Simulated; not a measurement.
Defect migration in Nb2O5 (C2/c): interstitial H, charge state +1. The step: H moves alone to another site (a rearrangement that moves the defect's centre by under 1 Å); the atom moves 0.60 Å along (0.04, 0.02, -0.02) of the unit cell; the moving atom starts with neighbours O at 1.00, O at 1.68 Å and ends with O at 1.00, O at 1.68 Å. DFT values are from the program (plane-wave PAW, 420 eV unless said) in a cell of 112 host sites, spin-restricted, static, with no finite-size correction. The charge state is imposed; whether it is stable for some Fermi level was not computed. Sites that were not tried may lie lower. For the PBE band: the saddle point's order was not checked, and it lies on a symmetry element of the cell, where a band can be held.

```csv
Level,Forward barrier (eV),Cost of the band or of the saddle's single point
"CHGNet universal potential (has no charge state), its own band",0.15,-
"PBE, the Γ point alone, band relaxed",0.15,around 29 core-minutes (rough)
"PBE, a 2×2×2 k-point mesh shifted by half a step, same geometries",0.16,around 11 core-minutes (rough)
```

The program is a first-principles code.
